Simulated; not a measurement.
## Formation enthalpy from the binary oxides (BaO + ZrO2 → BaZrO3), by level of theory

Reference value: -0.273 eV/atom (measured, 298 K, difference of tabulated 298 K formation enthalpies; as tabulated in Friedrich et al. (2018), doi:10.1038/s41524-018-0065-z).

What do LDA, PBE, PBEsol, PBE-D3(BJ), PBE-D4, HSE06, PBE0 give, and how far is each from the reference?


```
level (code)         value (eV/atom)  difference (eV/atom)
-------------------  ---------------  --------------------
LDA                  -0.229                +0.044
PBE                  -0.223                +0.050
PBEsol               -0.227                +0.046
PBE-D3(BJ)           -0.227                +0.046
PBE-D4               -0.225                +0.048
HSE06                -0.238                +0.035
PBE0                 -0.239                +0.034
```

Nearest, and alike: PBE0 (+0.034 eV/atom), HSE06 (+0.035 eV/atom). Farthest off: LDA (+0.044 eV/atom), PBE (+0.050 eV/atom), PBEsol (+0.046 eV/atom), PBE-D3(BJ) (+0.046 eV/atom), PBE-D4 (+0.048 eV/atom). Within 0.1 eV/atom: LDA, PBE, PBEsol, PBE-D3(BJ), PBE-D4, HSE06, PBE0. Of the first-principles levels, DFT without exact exchange (LDA, PBE, PBEsol, PBE-D3(BJ), PBE-D4) would do here if 0.1 eV/atom is close enough, which is a large part of this small reaction enthalpy. All 7 levels lie above the reference.

The reference has no zero-point or thermal correction, while the calculations are for a static lattice, so the differences are not the levels' errors alone.  LDA, PBE, PBEsol, PBE-D3(BJ), PBE-D4, HSE06: the relaxation could not lower the start's symmetry, so the cell can be a saddle point above a distorted one. BaZrO3 is the cubic perovskite (Pm-3m). Values are at the level's own relaxed cell, except that HSE06's ZrO2 is a single point at a cell not relaxed under HSE06, and PBE0 is at the r²SCAN cell. The program's density-functional and Hartree–Fock values are scalar-relativistic unless marked +SOC, with PAW data made under PBE.

Differences are worked out from the printed values.

The program is an electronic-structure code.
